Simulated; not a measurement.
**Zone-centre phonon calculation of Mg3Te (I4/mmm, 4 atoms in the cell) at several settings**

```
Mg3Te
1.0
   -2.13936     2.13936     5.28249
    2.13936    -2.13936     5.28249
    2.13936     2.13936    -5.28249
Mg Te
3 1
Cartesian
  0.00000   0.00000   5.28249
  0.00000   2.13936   2.64125
  2.13936   0.00000   2.64125
  0.00000   0.00000   0.00000
```

Base: PBEsol, default PAW files made with PBE. Its settings: basis.ecutwfc = 420 eV; kpoints.mp_grid.grid = 9 9 9; kpoints.mp_grid.shift = 0.5 0.5 0.5; hamiltonian.xc = pbesol; hamiltonian.pseudopotentials = {kind: paw} (the program's default PAW files); scf.occupations.method = cold; scf.occupations.width = 0.05 eV. Starting volume 24.18 Å³ per atom.

Each line gives the change from the base single point and the result:

- kpoints.mp_grid.grid: 9 9 9 → 5 5 5; hamiltonian.xc: pbesol → lda; phonons.method: default → dfpt [DFT, LDA (PW92), plane waves, default PAW files made with PBE]: zone-centre frequencies (cm⁻¹; negative means imaginary) -10, 0, 0, 0, 20, 20, 62, 159, 160, 160, 224, 224.
- hamiltonian.xc: pbesol → lda; scf.convergence.dr2_threshold: default (1e-07 eV in the single point, 1e-11 eV in the phonon run above) → 0.0001 eV; phonons.method: default → dfpt [DFT, LDA (PW92), plane waves, default PAW files made with PBE]: zone-centre frequencies (cm⁻¹; negative means imaginary) -5, 0, 0, 0, 30, 30, 70, 163, 163, 163, 224, 224.

The starting cell comes from a database of computed structures (which also holds hypothetical and non-ambient phases and stackings), without a prior relaxation at this level. Filled and empty bands overlap by about 1.5 eV, so this cell is a metal at these levels.

Frequencies belong to this unrelaxed cell. The two phonon runs differ in both k-mesh and SCF threshold, and their lowest modes shift by amounts comparable to the small imaginary frequency, which therefore does not establish an instability.

Left out of this page: 1 run of the series outside the window shown, repeating another row's setting, or not comparable.

Keys are those of the program.
